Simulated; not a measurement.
Pair distribution function (Ga-Sb) of GaSb (zinc blende), cell Ga32Sb32, started from the crystal, held near 10 GPa, above the pressure where another phase becomes the stable one in the real material [in the run: it stayed crystalline; mean temperature 290 K (target 300 K); density 6.20 g/cm³, volume -10 % from the start crystal's; mean pressure 9.4 GPa against a target of 10; Γ point only, which a denser mesh shifts by -0.3 GPa in pressure and 0.09 eV/Å in forces], from MD at 290 K. These are PBE (plane waves, PAW) values and carry that method's errors. Volume per atom 25.63 Å³, mean pressure 9.4 GPa.

```
r (Å) | g(r)
     1.66 |  0.00
     1.70 |  0.00
     1.74 |  0.00
     1.78 |  0.00
     1.82 |  0.00
     1.86 |  0.00
     1.90 |  0.00
     1.94 |  0.00
     1.98 |  0.00
     2.02 |  0.00
     2.06 |  0.00
     2.10 |  0.00
     2.14 |  0.00
     2.18 |  0.00
     2.22 |  0.00
     2.26 |  0.00
     2.30 |  0.00
     2.34 |  0.00
     2.38 |  0.05
     2.42 | # 0.46
     2.46 | ##### 2.44
     2.50 | ############## 7.29
     2.54 | ######################### 13.1
     2.58 | ############################## 15.5
     2.62 | ####################### 12.1
     2.66 | ############# 6.56
     2.70 | ##### 2.64
     2.74 | ## 0.89
     2.78 |  0.22
     2.82 |  0.07
     2.86 |  0.01
     2.90 |  0.00
     2.94 |  0.00
     2.98 |  0.00
     3.02 |  0.00
     3.06 |  0.00
     3.10 |  0.00
     3.14 |  0.00
     3.18 |  0.00
     3.22 |  0.00
     3.26 |  0.00
     3.30 |  0.00
     3.34 |  0.00
     3.38 |  0.00
     3.42 |  0.00
     3.46 |  0.00
     3.50 |  0.00
     3.54 |  0.00
     3.58 |  0.00
     3.62 |  0.00
     3.66 |  0.00
     3.70 |  0.00
     3.74 |  0.00
     3.78 |  0.01
     3.82 |  0.01
     3.86 |  0.02
     3.90 |  0.03
     3.94 |  0.06
     3.98 |  0.07
     4.02 |  0.06
     4.06 |  0.09
     4.10 |  0.09
     4.14 |  0.16
     4.18 |  0.22
     4.22 | # 0.33
     4.26 | # 0.43
     4.30 | # 0.55
     4.34 | # 0.66
     4.38 | # 0.76
     4.42 | ## 0.92
     4.46 | ## 1.10
     4.50 | ## 1.15
     4.54 | ### 1.46
     4.58 | ### 1.60
     4.62 | ### 1.76
     4.66 | #### 2.00
     4.70 | #### 2.28
     4.74 | ##### 2.51
     4.78 | ##### 2.62
     4.82 | ##### 2.74
     4.86 | ##### 2.71
     4.90 | ##### 2.77
     4.94 | ##### 2.65
     4.98 | ##### 2.46
     5.02 | #### 2.30
     5.06 | #### 2.17
     5.10 | #### 2.02
     5.14 | ### 1.76
     5.18 | ### 1.59
     5.22 | ### 1.45
```

### Question
State where the first shell ends and the number of neighbours in it.

### Answer
g is nil from 2.9 to 3.7 Å, so any cut there serves; 4.0 Sb round each Ga and 4.0 Ga round each Sb in the shell, from n = 4πρ∫r²g(r)dr, with ρ the number density of the neighbour species alone, half that of all atoms.
